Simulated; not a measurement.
Band offsets of MgSe less BeTe at a (001) junction, both in the zinc blende type (MgSe held in this type, which need not be the stable form) on the lattice of MgSe, with Be as the shared cation layer between Te and Se at both interfaces, from a 6/6 superlattice relaxed at PBE. Every level ran on that geometry; hybrids on coarser meshes.

Levels used, each named beside its values: PBE (plane waves to 420 eV, PAW); HSE06 (plane waves to 420 eV, PAW). Geometries and values that name no level are of the first. Scalar-relativistic, without spin–orbit coupling; with elements this heavy it can move edges by tenths of an eV. Its k-point mesh 6×6×1, Fermi–Dirac width 0.01 eV. HSE06 ran on meshes of its own (5×5×4, 4×4×1); its edges and gaps are taken over the mesh and over extra points off it, mostly where PBE has its edges.

```csv
level,valence offset (eV),conduction offset (eV),alignment
PBE,-1.42,–,–
"HSE06 edges, PBE line-up",___,___,___
HSE06,___,___,–
```

### Question
Complete the blanks.

### Answer

- HSE06 edges, PBE line-up, valence offset (eV): -1.63
- HSE06 edges, PBE line-up, conduction offset (eV): -0.30
- HSE06 edges, PBE line-up, alignment: type II
- HSE06, valence offset (eV): -1.64
- HSE06, conduction offset (eV): -0.31

Against the last row, PBE's valence offset differs by +0.22 eV (PBE less that row).
